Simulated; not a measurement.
Starting structure for a constructed model of the (100) surface of fcc Pt, a layer of Ti in place of the second plane (bottom of the slab: a bare face, its two planes held).

```xyz
6
Lattice="2.8072 0.0000 0.0000 0.0000 2.8072 0.0000 0.0000 0.0000 26.5000" Properties=species:S:1:pos:R:3 pbc="T T T"
Pt     1.4036     1.4036     8.1435
Pt     0.0000     0.0000    10.1285
Pt     1.4036     1.4036    12.1135
Pt     0.0000     0.0000    14.0985
Ti     1.4036     1.4036    16.2275
Pt     0.0000     0.0000    18.3565
```

Level of theory: PBE (plane waves to 420 eV, PAW).

Slab: 6 atoms, 10.2 Å thick at the start (thin: gaps and levels are the slab's own); k 13x13x1, smearing 0.1 eV, dipole-corrected; 2 atoms held, the rest relaxed; start symmetry kept, larger cells not searched; no spin, no spin-orbit, no U. Held atoms (counted from 1): 1, 2.

Which atoms move most when this structure relaxes, how far, and what energy is gained?

the energy falls by 0.63 eV. It is one candidate, not shown to be the stable structure of the face. Moves over a fifth of the largest (Å, atoms counted from 1):

```tsv
atom	Δx	Δy	Δz
Pt6	0.00	0.00	-0.48
Ti5	0.00	0.00	-0.15
Pt4	0.00	0.00	0.13
```

Path of the relaxation:

```tsv
step	E − E_final (eV)	largest force component (eV/Å)
1	0.635	1.919
2	0.134	0.841
3	0.010	0.126
4	0.000	0.038
5	0.000	0.003
```
